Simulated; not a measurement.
Functionals compared on the (100) surface of rock-salt TiN, Al on all Ti sites of the second plane (bottom of the slab: a bare face, its two planes held), in the program (plane waves, PAW). The structure was relaxed with PBE; the other rows are single points on it. Cutoff 420 eV (500 eV for r2SCAN).

Model: 12-atom slab, 10.1 Å thick at the start with caps and adatoms (thin: gaps and levels are the slab's own), 12x12x1 mesh, Fermi-Dirac 0.1 eV, dipole correction, 4 atoms held, the rest relaxed; symmetry of the start imposed; no spin, no spin-orbit, no U. In PBE it lies 0.26 eV a 1x1 cell over the lowest computed structure of the same composition (Al on all Ti sites of the top plane). These notes are the PBE run's.

```csv
functional,work function of the top face (eV),rough cost of the single point
PBE,2.11,–
r2SCAN,(withheld),very roughly 40 core-seconds
```

### Question
Some entries are withheld; supply them.

### Answer

- r2SCAN, work function of the top face (eV): 1.94

The program is a code for electronic structure.
